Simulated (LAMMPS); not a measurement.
System: a symmetric tilt boundary about [1-10] in Ni (fcc), boundary plane (772) of one grain on (-7-72) of the other.

All values are model results, not measurements: classical force field (static), pair style eam, the elements' _u3.eam files (universal-3 set of Foiles, Baskes and Daw) (LAMMPS).

Starting crystal:

```
Ni
1.0
    3.52000     0.00000     0.00000
    0.00000     3.52000     0.00000
    0.00000     0.00000     3.52000
Ni
4
Direct
  0.00000   0.00000   0.00000
  0.00000   0.50000   0.50000
  0.50000   0.00000   0.50000
  0.50000   0.50000   0.00000
```

Problem. What does the simulation give for the disorientation (full cubic symmetry), the share of the 60 sites nearest the boundary plane that bind Au by over 0.05 eV, the strongest segregation energy of Au (against a site inside a grain; negative favours the boundary)?

Solution. disorientation (full cubic symmetry): 22.84 °; share of the 60 sites nearest the boundary plane that bind Au by over 0.05 eV: 60 %; strongest segregation energy of Au (against a site inside a grain; negative favours the boundary): -0.80 eV.
